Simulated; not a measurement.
## K: response to strain

Start from K in the bcc (W type) structure (space group Im-3m, No. 229; relaxed with 0.1 eV smearing).

```yaml
crystal:
  lattice:
    - [-2.64404, 2.64404, 2.64404]
    - [2.64404, -2.64404, 2.64404]
    - [2.64404, 2.64404, -2.64404]
  atoms:
    - { symbol: K, position: [0.00000, 0.00000, 0.00000] }
```

Cartesian axes are those of the cell as printed.

Strains are applied to the cell and any free atomic positions relax; under biaxial strain the out-of-plane vector relaxes too.

Level of theory: PBE (plane waves to 420 eV, PAW, spin-orbit coupling left out).

Notes on the quantities. in-plane stress: mean in-plane stress (compression positive); energy relative to the base: free energy F.

| change | in-plane stress | ratio −ε⊥/ε∥ | energy relative to the base |
|---|---|---|---|
| base | – | – | 0 meV/atom |
| biaxial strain −3.00 %, plane normal [001], relaxed out of plane | 0.0 GPa | 1.99 | +0.4 meV/atom |
| biaxial strain −1.50 %, plane normal [001], relaxed out of plane | 0.0 GPa | ? | +0.1 meV/atom |
| biaxial strain −1.00 %, plane normal [001], relaxed out of plane | 0.0 GPa | 1.79 | +0.1 meV/atom |
| biaxial strain −0.50 %, plane normal [001], relaxed out of plane | 0.0 GPa | – | 0.0 meV/atom |
| biaxial strain +0.50 %, plane normal [001], relaxed out of plane | 0.0 GPa | – | 0.0 meV/atom |
| biaxial strain +1.00 %, plane normal [001], relaxed out of plane | 0.0 GPa | 1.63 | +0.1 meV/atom |
| biaxial strain +1.50 %, plane normal [001], relaxed out of plane | 0.0 GPa | 1.55 | +0.2 meV/atom |
| biaxial strain +2.00 %, plane normal [001], relaxed out of plane | 0.0 GPa | 1.50 | +0.4 meV/atom |
| biaxial strain +3.00 %, plane normal [001], relaxed out of plane | -0.1 GPa | 1.41 | +0.9 meV/atom |

### Question
Some entries are withheld; estimate them.

### Answer

- biaxial strain −1.50 %, plane normal [001], relaxed out of plane, ratio −ε⊥/ε∥: 1.83

Stability against distortions was not tested.

The program is a code for electronic structure.
